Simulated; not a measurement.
YSF (P4/nmm), PBEsol, rigid bands run with an electronic-structure code: band gap 1.11 eV, N_c = 7.00e18 cm⁻³ and N_v = 5.80e19 cm⁻³ at 300 K, conductivity masses along z (a = (3.74, 0.00, 0.00) Å; b = (0.00, 3.74, 0.00) Å; c = (0.00, 0.00, 6.77) Å) of 0.933 mₑ (electrons) and 7.28 mₑ (holes). Take k_BT = 0.02585 eV.

Task: What thermal injection velocity √(2k_BT/πm) limits a ballistic channel along the direction named?

Result: 5.57e6 cm/s for electrons and 1.99e6 cm/s for holes, a ratio of √(m_h/m_e) = 2.79, for dilute carriers.

Task: A film of it is 2 nm thick, with its normal along the direction named. Estimate the confinement energies in an infinite well.

Result: ħ²π²/(2m t²) = 0.376 eV·nm²/(m/mₑ × t²) gives 101 meV for electrons and 12.9 meV for holes, so the gap would widen to about 1.22 eV. Finite barriers and nonparabolic bands lower this, and with several valleys or bands the heaviest mass along the normal sets the lowest level, not this average.

Task: What built-in voltage has an abrupt junction with N_A = 1e16 and N_D = 1e17 cm⁻³, all dopants ionised?

Result: V_bi = E_g/e − (k_BT/e) ln(N_c N_v/(N_A N_D)) = 1.11 − 0.02585 × 12.91 = 0.78 V. It follows the computed gap one for one.

Rigid, parabolic bands with the computed gap; masses take one relaxation time for all states. Spin-orbit coupling is left out; where it splits the top of the valence band, N_v and the p-type Seebeck coefficient come out somewhat high without it.

Computed structure with no diffraction record at hand here (it may be known, metastable or hypothetical): YSF (P4/nmm).
